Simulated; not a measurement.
**(ZnTe)6/(CdSe)6 zinc blende (001) superlattice on InP -1.0% (CdSe held in this type, which need not be the stable form)**

A (001) superlattice of 6 double layers of ZnTe and 6 of CdSe (both in the zinc blende type), in-plane lattice that of InP strained by -1 %; the cell holds Zn6Te6Cd6Se6; its two interfaces are unlike, and offsets are their mean (CdSe held in this type, which need not be the stable form). Offsets are the edge of CdSe less that of ZnTe.

These are PBE (plane waves to 420 eV, PAW) values and carry that method's errors. No spin–orbit coupling; with elements this heavy it can move edges by tenths of an eV. Its k-point mesh 6×6×1, Fermi–Dirac width 0.01 eV.

The period is 39.16 Å and the in-plane lattice vector is 4.173 Å. The strain of bulk ZnTe held on this lattice, in plane and along the normal is -4.52 %, then +4.66 % and the strain of bulk CdSe held on this lattice, in plane and along the normal is -4.76 %, then +6.32 %. The PBE gap of the superlattice over the mesh and listed points off it is 0.19 eV. The valence offset, CdSe less ZnTe (PBE) comes out as -0.61 eV and the conduction offset, CdSe less ZnTe (PBE) is -1.32 eV. The alignment (PBE) is type III (broken gap).

```
CELL_PARAMETERS angstrom
      4.17260     0.00000     0.00000
      0.00000     4.17260     0.00000
      0.00000     0.00000    39.15745
ATOMIC_POSITIONS crystal
  Zn 0.00000 0.00000 0.99827
  Te 0.50000 0.00000 0.03951
  Zn 0.50000 0.50000 0.08070
  Te 0.00000 0.50000 0.12196
  Zn 0.00000 0.00000 0.16324
  Te 0.50000 0.00000 0.20449
  Zn 0.50000 0.50000 0.24579
  Te 0.00000 0.50000 0.28704
  Zn 0.00000 0.00000 0.32834
  Te 0.50000 0.00000 0.36958
  Zn 0.50000 0.50000 0.41091
  Te 0.00000 0.50000 0.45183
  Cd 0.00000 0.00000 0.49994
  Se 0.50000 0.00000 0.54204
  Cd 0.50000 0.50000 0.58421
  Se 0.00000 0.50000 0.62622
  Cd 0.00000 0.00000 0.66832
  Se 0.50000 0.00000 0.71034
  Cd 0.50000 0.50000 0.75242
  Se 0.00000 0.50000 0.79444
  Cd 0.00000 0.00000 0.83650
  Se 0.50000 0.00000 0.87852
  Cd 0.50000 0.50000 0.92056
  Se 0.00000 0.50000 0.96294
```
